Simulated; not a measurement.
Starting geometry of a relaxation of a model of amorphous silicon carbide (Si60C36), as a machine-learned potential (CHGNet) and a short ab initio anneal left it, thermal displacements included (the thermostat lags, so the frame can be far hotter than the set 300 K). It is a model cell: composition and starting density were chosen by hand, and all elements were melted together.

```yaml
crystal:
  lattice:
    - [11.04021, 0.00000, 0.00000]
    - [0.00000, 11.04021, 0.00000]
    - [0.00000, 0.00000, 11.04021]
  atoms:
    - { symbol: Si, position: [0.02775, 0.40550, 0.11221] }
    - { symbol: Si, position: [0.85433, 0.97602, 0.76234] }
    - { symbol: Si, position: [0.73234, 0.58340, 0.47279] }
    - { symbol: Si, position: [0.34658, 0.99688, 0.55836] }
    - { symbol: Si, position: [0.05818, 0.64931, 0.98112] }
    - { symbol: Si, position: [0.84040, 0.29261, 0.08300] }
    - { symbol: Si, position: [0.93055, 0.92906, 0.35726] }
    - { symbol: Si, position: [0.58900, 0.82975, 0.18240] }
    - { symbol: Si, position: [0.75413, 0.11124, 0.20541] }
    - { symbol: Si, position: [0.25452, 0.38712, 0.10868] }
    - { symbol: Si, position: [0.42020, 0.32523, 0.42931] }
    - { symbol: Si, position: [0.35034, 0.51592, 0.86091] }
    - { symbol: Si, position: [0.15215, 0.93941, 0.35865] }
    - { symbol: Si, position: [0.77784, 0.94882, 0.56354] }
    - { symbol: Si, position: [0.02362, 0.57715, 0.79696] }
    - { symbol: Si, position: [0.08092, 0.58141, 0.51135] }
    - { symbol: Si, position: [0.89112, 0.69248, 0.11102] }
    - { symbol: Si, position: [0.59652, 0.13105, 0.50504] }
    - { symbol: Si, position: [0.14712, 0.39010, 0.81349] }
    - { symbol: Si, position: [0.64891, 0.77188, 0.53584] }
    - { symbol: Si, position: [0.68935, 0.13541, 0.96631] }
    - { symbol: Si, position: [0.19228, 0.32170, 0.60634] }
    - { symbol: Si, position: [0.38974, 0.65678, 0.13093] }
    - { symbol: Si, position: [0.33008, 0.99858, 0.10076] }
    - { symbol: Si, position: [0.92064, 0.69511, 0.41172] }
    - { symbol: Si, position: [0.71517, 0.22060, 0.72454] }
    - { symbol: Si, position: [0.54760, 0.98298, 0.73075] }
    - { symbol: Si, position: [0.38570, 0.23502, 0.69485] }
    - { symbol: Si, position: [0.52760, 0.45408, 0.29228] }
    - { symbol: Si, position: [0.75540, 0.66963, 0.76223] }
    - { symbol: Si, position: [0.50883, 0.69281, 0.77330] }
    - { symbol: Si, position: [0.98947, 0.18653, 0.20628] }
    - { symbol: Si, position: [0.58942, 0.94629, 0.93060] }
    - { symbol: Si, position: [0.82731, 0.47500, 0.83110] }
    - { symbol: Si, position: [0.10661, 0.16598, 0.98030] }
    - { symbol: Si, position: [0.03965, 0.99409, 0.10283] }
    - { symbol: Si, position: [0.79020, 0.19940, 0.41622] }
    - { symbol: Si, position: [0.27575, 0.03509, 0.81557] }
    - { symbol: Si, position: [0.35338, 0.14776, 0.37259] }
    - { symbol: Si, position: [0.21795, 0.75040, 0.70106] }
    - { symbol: Si, position: [0.50881, 0.66906, 0.30825] }
    - { symbol: Si, position: [0.86464, 0.49714, 0.31693] }
    - { symbol: Si, position: [0.74936, 0.38238, 0.55023] }
    - { symbol: Si, position: [0.68441, 0.33085, 0.23528] }
    - { symbol: Si, position: [0.81934, 0.94701, 0.97449] }
    - { symbol: Si, position: [0.12252, 0.63478, 0.25604] }
    - { symbol: Si, position: [0.65309, 0.66037, 0.98106] }
    - { symbol: Si, position: [0.24998, 0.78673, 0.91761] }
    - { symbol: Si, position: [0.80319, 0.89150, 0.18308] }
    - { symbol: Si, position: [0.99492, 0.34292, 0.39937] }
    - { symbol: Si, position: [0.92705, 0.31178, 0.67927] }
    - { symbol: Si, position: [0.87930, 0.78997, 0.85198] }
    - { symbol: Si, position: [0.03104, 0.86520, 0.70873] }
    - { symbol: Si, position: [0.43683, 0.83372, 0.01826] }
    - { symbol: Si, position: [0.03522, 0.10195, 0.53388] }
    - { symbol: Si, position: [0.53238, 0.48272, 0.01898] }
    - { symbol: Si, position: [0.42136, 0.25849, 0.12509] }
    - { symbol: Si, position: [0.04250, 0.16606, 0.78302] }
    - { symbol: Si, position: [0.52913, 0.02367, 0.29492] }
    - { symbol: Si, position: [0.22729, 0.75986, 0.12396] }
    - { symbol: C, position: [0.57892, 0.43159, 0.76901] }
    - { symbol: C, position: [0.15073, 0.71473, 0.40534] }
    - { symbol: C, position: [0.95223, 0.62644, 0.26312] }
    - { symbol: C, position: [0.79404, 0.34157, 0.92120] }
    - { symbol: C, position: [0.21579, 0.08041, 0.45869] }
    - { symbol: C, position: [0.55686, 0.35478, 0.87023] }
    - { symbol: C, position: [0.03665, 0.28021, 0.55045] }
    - { symbol: C, position: [0.43010, 0.79361, 0.54912] }
    - { symbol: C, position: [0.38288, 0.12000, 0.21132] }
    - { symbol: C, position: [0.60876, 0.34764, 0.65107] }
    - { symbol: C, position: [0.15432, 0.44331, 0.22426] }
    - { symbol: C, position: [0.19853, 0.92234, 0.18284] }
    - { symbol: C, position: [0.00244, 0.02836, 0.68115] }
    - { symbol: C, position: [0.55394, 0.36991, 0.15240] }
    - { symbol: C, position: [0.35325, 0.50860, 0.02488] }
    - { symbol: C, position: [0.32477, 0.67473, 0.80208] }
    - { symbol: C, position: [0.07603, 0.68202, 0.66084] }
    - { symbol: C, position: [0.24144, 0.35322, 0.44664] }
    - { symbol: C, position: [0.14603, 0.36992, 0.35065] }
    - { symbol: C, position: [0.88714, 0.05857, 0.45797] }
    - { symbol: C, position: [0.67862, 0.28570, 0.89533] }
    - { symbol: C, position: [0.84031, 0.08713, 0.88288] }
    - { symbol: C, position: [0.50186, 0.53065, 0.76378] }
    - { symbol: C, position: [0.29842, 0.82636, 0.56193] }
    - { symbol: C, position: [0.30216, 0.11446, 0.95996] }
    - { symbol: C, position: [0.51549, 0.27915, 0.57682] }
    - { symbol: C, position: [0.68729, 0.07164, 0.64904] }
    - { symbol: C, position: [0.44261, 0.28234, 0.86495] }
    - { symbol: C, position: [0.14662, 0.33790, 0.99860] }
    - { symbol: C, position: [0.47540, 0.03399, 0.44443] }
    - { symbol: C, position: [0.22370, 0.81003, 0.43822] }
    - { symbol: C, position: [0.49389, 0.73069, 0.46317] }
    - { symbol: C, position: [0.40274, 0.05740, 0.71163] }
    - { symbol: C, position: [0.51526, 0.83101, 0.64800] }
    - { symbol: C, position: [0.40111, 0.21376, 0.96699] }
    - { symbol: C, position: [0.18643, 0.88690, 0.81304] }
```

All values below come from PBE, scalar-relativistic without spin-orbit coupling (plane waves to 420 eV, PAW). Sampling: one k-point at (1/4, 1/4, 1/4); Fermi-Dirac width 0.05 eV; no spin polarisation. The cell may change its volume and shape.

Neighbours within Si-Si 2.70 Å, Si-C 2.20 Å, C-C 1.78 Å count as bonded.

What does the relaxation do?

The energy falls by 222 meV/atom in 31 steps, and the largest force component goes from 4.26 to 0.022 eV/Å. The run converged. The volume changes by -0.1 %, to 1343.8 Å³ (the energy change holds a step of up to some meV/atom where a fresh plane-wave basis is taken at the new cell). Stress components of up to 0.1 GPa stay. Mean coordination at one set of cut-offs (metal atoms count anions alone where O, N, F or Cl are present): Si 4.18 to 4.32, C 3.64 to 3.69. A later run seeded with moments lost them.

How do the atoms move (Å, apart from the cell's own change and a common shift)?


```csv
atom,dx,dy,dz
Si30,-0.90,1.13,1.10
Si6,0.00,1.18,-0.42
Si42,-0.09,-0.85,0.51
Si34,0.49,-0.24,-0.80
Si37,0.12,-0.75,-0.55
Si45,0.83,-0.09,0.41
Si54,0.33,0.49,0.60
Si43,0.03,0.80,0.23
Si58,-0.49,-0.40,0.42
Si9,-0.70,-0.01,-0.26
Si17,-0.29,-0.60,0.32
C63,-0.26,-0.61,0.23
Si47,0.29,-0.25,0.56
Si60,-0.63,0.04,-0.13
Si59,-0.41,0.21,-0.45
Si8,0.33,-0.54,-0.03
C92,-0.15,0.39,-0.43
Si49,0.22,-0.54,0.10
Si48,0.52,0.23,0.07
Si36,0.13,0.51,0.22
Si5,-0.26,-0.30,0.38
Si3,-0.42,0.31,-0.14
C79,0.35,0.34,0.19
Si19,0.38,0.35,0.06
C64,-0.07,0.40,-0.31
Si16,-0.35,0.16,0.34
Si44,0.36,-0.10,-0.35
Si20,-0.24,0.28,-0.32
Si7,0.07,-0.48,0.10
C87,-0.43,0.10,-0.22
C78,0.18,0.41,0.17
Si53,0.16,-0.17,0.41
C75,0.40,0.25,-0.02
C62,-0.06,-0.44,0.15
Si51,0.08,-0.45,0.12
Si41,-0.41,0.01,-0.21
Si50,0.38,-0.24,0.12
Si32,-0.25,0.25,0.29
Si38,0.26,-0.33,0.13
Si35,0.42,0.12,-0.05
Si10,0.30,0.30,-0.08
Si29,0.18,0.29,0.26
Si23,-0.26,0.27,-0.21
Si46,-0.23,-0.34,0.09
C93,-0.29,-0.01,-0.30
C80,0.00,-0.41,0.03
C76,0.31,0.26,0.06
C67,0.12,-0.36,0.13
C90,-0.27,0.18,-0.23
C65,-0.23,-0.30,-0.09
Si27,-0.27,-0.01,-0.26
Si4,-0.24,-0.06,-0.27
Si52,0.12,-0.22,0.27
Si31,0.04,0.04,-0.36
C82,0.13,-0.30,0.16
Si11,0.00,0.31,0.17
C71,0.28,0.12,0.18
Si24,-0.24,0.24,0.02
C72,-0.29,0.10,-0.15
Si25,-0.26,-0.19,0.10
C91,-0.12,-0.29,-0.06
Si2,-0.05,-0.31,-0.06
C73,0.11,-0.27,0.13
Si13,0.00,-0.27,-0.16
Si12,0.15,0.25,-0.09
Si14,-0.23,0.20,0.03
Si1,0.27,0.09,-0.10
C77,0.10,0.10,0.26
Si39,-0.27,0.12,0.05
C69,-0.17,0.22,0.01
Si21,0.26,-0.05,-0.08
Si56,0.21,-0.18,-0.02
Si40,0.26,0.07,0.00
C88,0.11,-0.22,-0.11
C68,-0.12,0.03,-0.24
Si18,-0.15,0.16,-0.14
C89,0.17,0.12,-0.15
Si55,0.05,-0.25,0.05
C84,-0.09,-0.09,-0.22
Si33,-0.04,0.11,-0.22
Si15,0.23,-0.04,0.08
Si26,0.00,0.06,-0.23
C81,0.06,-0.04,-0.23
C61,-0.10,-0.08,-0.20
C94,-0.08,-0.07,-0.21
C74,0.09,0.14,0.16
C70,0.14,0.08,-0.12
Si57,0.01,0.18,0.02
Si22,0.10,-0.04,0.13
Si28,0.09,-0.11,-0.08
C83,0.06,-0.05,-0.13
C86,0.01,0.10,-0.09
C96,0.06,-0.11,0.05
C66,0.07,-0.07,-0.02
C95,0.01,-0.02,-0.09
C85,-0.02,0.00,-0.02
```
